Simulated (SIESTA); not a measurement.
Worked example: relaxation of cell and atoms of Sr (Fm-3m, 1 atom in the cell) in SIESTA.

Computed with GGA PBE, numerical atomic orbitals DZP, PseudoDojo PBE standard norm-conserving potentials (rewritten from UPF to PSML) (SIESTA 5.4.2).

```
CELL_PARAMETERS angstrom
      0.00000     3.03361     3.03361
      3.03361     0.00000     3.03361
      3.03361     3.03361     0.00000
ATOMIC_POSITIONS crystal
  Sr 0.00000 0.00000 0.00000
```

Reference input (self-consistent single point, DFT, GGA PBE, numerical atomic orbitals DZP, PseudoDojo PBE standard norm-conserving potentials (rewritten from UPF to PSML)): XC.functional = GGA; XC.authors = PBE; potentials = PseudoDojo PBE standard; PAO.BasisSize = DZP; PAO.EnergyShift = 0.01 Ry; MeshCutoff = 350 Ry; kgrid.MonkhorstPack = 8 8 8; OccupationFunction = FD; ElectronicTemperature = 0.1 eV; MaxSCFIterations = 150; SCF.Mixer.Method = Pulay; SCF.Mixer.Weight = 0.1. This run's input differs from it in these lines:

```diff
@@ -39,2 +39,7 @@
 Diag.ParallelOverK           true
+MD.TypeOfRun                 Broyden
+MD.Steps                     40
+MD.MaxForceTol               0.02 eV/Ang
+MD.VariableCell              true
+MD.MaxStressTol              0.05 GPa
 WriteForces                  true
```

Output, abridged:

```
        iscf     Eharris(eV)        E_KS(eV)     FreeEng(eV)     dDmax    Ef(eV) dHmax(eV)
   scf:    1     -928.738973     -930.234829     -930.260149  0.449785 -2.703929  2.083235
   scf:    2     -930.260541     -930.247770     -930.273021  0.018878 -2.714392  1.823739
   scf:    3     -930.322022     -930.288581     -930.313474  0.118898 -2.784314  0.022019
   scf:    4     -930.288151     -930.288393     -930.313242  0.011483 -2.794642  0.144381
   scf:    5     -930.288815     -930.288625     -930.313485  0.007822 -2.791037  0.003652
   scf:    6     -930.288625     -930.288625     -930.313485  0.000226 -2.790910  0.001302
mix: Pulay -- inversion failed, > SVD [rank/size] 2 / 5
   scf:    7     -930.288625     -930.288625     -930.313485  0.000069 -2.790937  0.000021
SCF Convergence by DM+H criterion
max |DM_out - DM_in|         :     0.0000689819
max |H_out - H_in|      (eV) :     0.0000208064
SCF cycle converged after 7 iterations

Using DM_out to compute the final energy and forces

siesta: E_KS(eV) =             -930.2886

siesta: E_KS - E_eggbox =      -930.2886

siesta: Atomic forces (eV/Ang):
     1    0.000000    0.000000   -0.000000
   Tot    0.000000    0.000000   -0.000000
   Max    0.000000
   Res    0.000000    sqrt( Sum f_i^2 / 3N )
   Max    0.000000    constrained

Stress tensor Voigt[x,y,z,yz,xz,xy] (kbar):      -30.09      -30.09      -30.09       -0.00       -0.00       -0.00
(Free)E + p*V (eV/cell)     -929.2650
Target enthalpy (eV/cell)     -930.3135

siesta: Stress tensor (static) (eV/Ang**3):
        -0.018779   -0.000001   -0.000001
   [... lines left out ...]
siesta: Pressure (static):         30.08727872  kBar
siesta: Pressure (total):         30.08727872  kBar
No target stress found, assuming hydrostatic MD.TargetPressure.
Target stress (kBar)
outcell: Cell volume (Ang**3)        :     64.3354
        iscf     Eharris(eV)        E_KS(eV)     FreeEng(eV)     dDmax    Ef(eV) dHmax(eV)
siesta: Pressure (static):          0.22409700  kBar
siesta: Pressure (total):          0.22409700  kBar
outcell: Cell volume (Ang**3)        :     64.3354
siesta: FreeEng =      -930.384670
   [... lines left out ...]
siesta:    -0.000140    0.000000    0.000000
siesta:     0.000000   -0.000140    0.000000
siesta:     0.000000    0.000000   -0.000140

siesta: Cell volume =         64.335434 Ang**3

siesta: Pressure (static):
siesta:                Solid            Molecule  Units
siesta:           0.00000152          0.00000152  Ry/Bohr**3
siesta:           0.00013987          0.00013987  eV/Ang**3
siesta:           0.22409700          0.22409700  kBar
```

The run converged. 

Summary of the result:
Free energy E − TS: -930.3847 eV
Fermi level (on the code's own zero): -2.70 eV
Pressure: 0.02 GPa
Final cell: a = b = c = 4.498 Å, α = β = γ = 60.00°
Final volume per atom: 64.34 Å³
Relaxation steps: 4

The starting cell comes from a database of computed structures (which also holds hypothetical and non-ambient phases and stackings), without a prior relaxation at this level. The final volume is far too large for PBE strontium. The automatic DZP basis has only s and p orbitals here (9 per atom), while strontium's bonding also needs the empty 4d shell. The small final pressure shows only that the cell is relaxed within this basis.
